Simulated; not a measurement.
Faces of TiB2 in 1x1 cells, as slabs relaxed from ideal cuts; for each face the lowest of the symmetric, stoichiometric cuts and spin starts that were computed. The slabs keep the symmetry of their cuts; real faces may buckle, or reconstruct in larger cells. No spin-orbit coupling, no Hubbard U.

Level of theory: PBE (plane waves to 420 eV, PAW).

| face | cell area (Å²) | outermost plane spacing of the ideal cut (Å) | γ unrelaxed (J/m²) | γ relaxed (J/m²) | work function, top face (eV) |
|---|---|---|---|---|---|
| (10-10) | 9.77 | 0.88 | 4.89 | 4.76 | [?] |
| (10-11) | 12.61 | 0.34 | 3.38 | [?] | 4.50 |
| (11-22) | 23.24 | 1.10 | 3.55 | [?] | 4.29 |
| (20-21) | 21.11 | 0.20 | 4.34 | 4.08 | [?] |

Task: What belongs in the gaps?

Result: 
- (10-10), work function, top face (eV): 5.56
- (10-11), γ relaxed (J/m²): 3.14
- (11-22), γ relaxed (J/m²): 3.33
- (20-21), work function, top face (eV): 4.93
